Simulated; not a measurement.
By hand: surface energy of the ZnO(1 0 -1 0) slab, the mean of its two faces

Consider the surface energy of the ZnO(1 0 -1 0) slab, the mean of its two faces. Reaction: 16 ZnO (wurtzite) → cell A.

A: a slab of ZnO (wurtzite, P6₃mc) cut along (1 0 -1 0), 32 atoms, rectangular cell of 3.28 × 5.29 Å (17.4 Å²), symmetry Pmc2₁ within 0.02 Å, 20.8 Å thick under 16 Å of vacuum, in-plane vectors held at the crystal's; planes from bottom to top: ZnO × 16; all atoms within 0.5 Å of the crystal's sites, in a cell too small to show a reconstruction; spin state with PBE: run without spin.

Method: PAW, neutral cells at 0 K with nuclei at rest, on structures from PBE. The program runs with its default PAW set. Other levels take these structures. The lattices are those relaxed with PBE, so at other levels the solids can be strained, which adds to the spread. Larger cells are relaxed from a start prepared with the learned potential CHGNet, on a coarser mesh till forces fall under 0.03 eV/Å, which some starts already meet. A dispersion term (D3(BJ), or D4 for r2SCAN) was computed beside these levels and is taken off wherever the name lacks it.

Total energies of the cells in eV, at zero smearing width. They compare only within one column; the weights balance every element.

```tsv
cell	atoms	weight	r2SCAN	r2SCAN+D4
A: ZnO(1 0 -1 0) slab	32	+1	-62316.24971	-62318.83608
ZnO (wurtzite)	4	−8	-7789.81305	-7790.17169
```

r2SCAN: (-62316.24971) − 8 × (-7789.81305) = 2.2547 eV; dividing by 2 × 17.359 Å² and converting at 16.022 J/m² per eV/Å² gives 1.04 J/m².

r2SCAN+D4: (-62318.83608) − 8 × (-7790.17169) = 2.5374 eV; dividing by 2 × 17.359 Å² and converting at 16.022 J/m² per eV/Å² gives 1.17 J/m².
